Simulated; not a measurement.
BeS under load (space group F-43m), PBEsol, rigid bands run with an electronic-structure code. Condition of this run: hydrostatic pressure -2 GPa (the target of the relaxation). Band gap 2.96 eV, N_c = 1.99e19 cm⁻³ and N_v = 8.60e19 cm⁻³ at 300 K, conductivity masses of 0.372 mₑ (electrons) and 0.678 mₑ (holes). Take k_BT = 0.02585 eV.

Problem. A film of it is 5 nm thick. Estimate the confinement energies in an infinite well.

Solution. ħ²π²/(2m t²) = 0.376 eV·nm²/(m/mₑ × t²) gives 40.4 meV for electrons and 22.2 meV for holes, so the gap would widen to about 3.02 eV. Finite barriers and nonparabolic bands lower this, and with several valleys or bands the heaviest mass along the normal sets the lowest level, not this average.

Problem. Find the intrinsic carrier density and the intrinsic Fermi level.

Solution. n_i = √(N_c N_v) exp(−E_g/2k_BT) = 4.14e19 × exp(−57.25) = 5.7e-6 cm⁻³. The level lies (k_BT/2) ln(N_v/N_c) = 19 meV from mid-gap (positive towards the conduction band). Each 0.1 eV added to the gap lowers n_i by a factor of 6.9.

Problem. What thermal injection velocity √(2k_BT/πm) limits a ballistic channel?

Solution. 8.82e6 cm/s for electrons and 6.53e6 cm/s for holes, a ratio of √(m_h/m_e) = 1.35, for dilute carriers.

Rigid bands with the computed gap; masses take one relaxation time for all states. Spin-orbit coupling is left out; where it splits the top of the valence band, N_v and the p-type Seebeck coefficient come out somewhat high without it.
